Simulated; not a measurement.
```
CdIn2Te4
1.0
   -3.11691     3.11691     6.25656
    3.11691    -3.11691     6.25656
    3.11691     3.11691    -6.25656
Cd In Te
1 2 4
Direct
  0.00000   0.00000   0.00000
  0.50000   0.50000   0.00000
  0.75000   0.25000   0.50000
  0.36171   0.41790   0.50251
  0.58210   0.08461   0.94381
  0.91539   0.85920   0.49749
  0.14080   0.63829   0.05619
```

No spin polarisation.

Calculations: PBEsol (PAW; 420 eV plane waves; spin-orbit coupling left out). Γ-centred 8×8×8 mesh, Fermi–Dirac width 0.05 eV.

Problem. Predict the band gap, stress and gap character.

Solution. 
* **Band gap**: 0.79 eV
* **Stress (xx, yy, zz, yz, xz, xy; compression positive)**: (-0.15, -0.15, -0.29, 0.00, 0.00, 0.00) GPa
* **Gap character**: direct at Γ

Spin-orbit coupling, missing from the scalar runs, can matter with Te. The cells carry an imposed strain or load. Whether these cells are dynamically stable was not tested. The cell was made from CdIn2Te4 (space group I-4, No. 82) by this change: uniaxial strain ε_zz = +0.75 %.
